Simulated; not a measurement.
Abridged output:

```
Relaxation: its limit of steps is 50 (relax.max_steps)
Pseudopotential: Ca, paw, valence charge 10
Pseudopotential: Si, paw, valence charge 4
Crystal: 6 atoms, lattice volume = 114.543 Å³
Basis set: ecut = 420 eV, 2211 PW (Γ), exchange–correlation on 100×100×100 points (8 copies of the dense FFT grid, shifted against one another)
Bands: 24, of which v1, the nominal top of the filled ones, is band 18 counted from 1 (17 counted from 0)
Symmetry: 16 space group operations
k-points: 349 of 4096
Functional: x = pbesol(κ = 0.804, μ = 0.12345679012345678), c = pbesol(β = 0.046)
SCF iter   1: F=—  HF=-6075.953520 eV  |F-HF|=—  |Δ(HF+E_count)|=         —  Δρ=3.23e-3  dr2=2.67e-2  ethr=1.77e-3  ⟨swp⟩=9.3  Hψ=52466  notcnv=0  defer=7
SCF iter   2: F=—  HF=-6075.948447 eV  |F-HF|=—  |Δ(HF+E_count)|=   5.07e-3  Δρ=2.06e-3  dr2=1.12e-2  ethr=7.42e-5  ⟨swp⟩=1.2  Hψ=11316  notcnv=0  defer=20
SCF 1 converged in 8 iterations: F = -6075.945060 eV  dr2 = 5.01e-11
relax step   1: F+E_penalty+E_count = -6075.94506007 eV  Δ(F+E_penalty+E_count) = +0.000e0 eV  max|allowed force component| = 6.657e-2 eV/Å  Δτ_max = 0.0000 Å  (8 SCF iters, accepted)
Crystal: 6 atoms, lattice volume = 114.543 Å³
SCF iter   1: F=—  HF=-6075.945258 eV  |F-HF|=—  |Δ(HF+E_count)|=         —  Δρ=1.19e-4  dr2=3.08e-5  ethr=7.10e-8  ⟨swp⟩=2.0  Hψ=27908  notcnv=0  defer=145
SCF iter   2: F=—  HF=-6075.945279 eV  |F-HF|=—  |Δ(HF+E_count)|=   2.11e-5  Δρ=6.97e-5  dr2=1.08e-5  ethr=7.10e-8  ⟨swp⟩=1.0  Hψ=8232  notcnv=0  defer=145
SCF 2 converged in 6 iterations: F = -6075.945331 eV  dr2 = 1.42e-11
relax step   2: F+E_penalty+E_count = -6075.94533146 eV  Δ(F+E_penalty+E_count) = -2.714e-4 eV  max|allowed force component| = 2.576e-2 eV/Å  Δτ_max = 0.0015 Å  (6 SCF iters, accepted)
Crystal: 6 atoms, lattice volume = 114.543 Å³
SCF iter   1: F=—  HF=-6075.945297 eV  |F-HF|=—  |Δ(HF+E_count)|=         —  Δρ=7.51e-5  dr2=1.22e-5  ethr=3.42e-7  ⟨swp⟩=2.1  Hψ=17631  notcnv=0  defer=146
SCF iter   2: F=—  HF=-6075.945326 eV  |F-HF|=—  |Δ(HF+E_count)|=   2.91e-5  Δρ=4.29e-5  dr2=4.09e-6  ethr=3.40e-8  ⟨swp⟩=1.0  Hψ=11168  notcnv=0  defer=146
SCF 3 converged in 5 iterations: F = -6075.945380 eV  dr2 = 7.91e-11
relax step   3: F+E_penalty+E_count = -6075.94537955 eV  Δ(F+E_penalty+E_count) = -4.809e-5 eV  max|allowed force component| = 1.210e-4 eV/Å  Δτ_max = 0.0009 Å  (5 SCF iters, accepted)
SCF converged after 5 iterations
Free energy (F): -6075.945380 eV
Internal energy: -6075.934727 eV  (E = F + TS)
E sigma→0 (E₀):  -6075.940053 eV
Entropy (-TS):   -0.010653 eV (-1.775 meV/atom)
Fermi energy:    8.985281 eV
--- Forces (eV/Å), atoms counted from 1 ---
  atom   1  Ca     0.00000000     0.00000000     0.00000000
  atom   2  Ca     0.00000000     0.00000000     0.00000000
  atom   3  Si     0.00000000     0.00000000     0.00012097
  atom   4  Si     0.00000000    -0.00000000     0.00012097
  atom   5  Si     0.00000000    -0.00000000    -0.00012097
  atom   6  Si     0.00000000    -0.00000000    -0.00012097
--- Stress (GPa, compression-positive) ---
        2.907758       0.000000       0.000000
        0.000000       2.907758       0.000000
        0.000000       0.000000       4.536506
  P = ⅓ Tr σ = 3.4507 GPa (34.507 kbar)
--- Relaxed structure (3 steps of the walk, 3 accepted, 0 SCFs on fresh bases) ---
  atoms:
    - { symbol: Ca, position: [0.75, 0.25, 0.5] }
    - { symbol: Ca, position: [-6.810660282541588e-21, -6.810660282541609e-21, -2.317295985060347e-35] }
    - { symbol: Si, position: [0.3351375506930724, 0.8351375506930724, 0.5] }
    - { symbol: Si, position: [0.5851375506930725, 0.5851375506930725, 8.110535947711213e-35] }
    - { symbol: Si, position: [0.4148624493069276, 0.4148624493069276, -5.793239962650867e-35] }
    - { symbol: Si, position: [0.16486244930692745, 0.6648624493069275, 0.5] }
```

Q: What was computed, and what are the main results?

A: CaSi2, 6 atoms in the cell, with DFT with PBEsol, PAW potentials and a 420 eV plane-wave cutoff, without spin-orbit coupling. The last SCF converged to F = -6075.945380 eV, or -1012.6576 eV per atom, at a pressure of 3.45 GPa. The total energy compares only with runs of the same code, potentials and settings.

The cells carry an imposed strain or load. Whether these cells are dynamically stable was not tested. The final runs are not spin-polarised. The cell was made from CaSi₂ (space group I4_1/amd, No. 141; a cell from a computed database, its experimental status unchecked) by this change: isotropic strain −1.50 %.

Keys are those of the program.
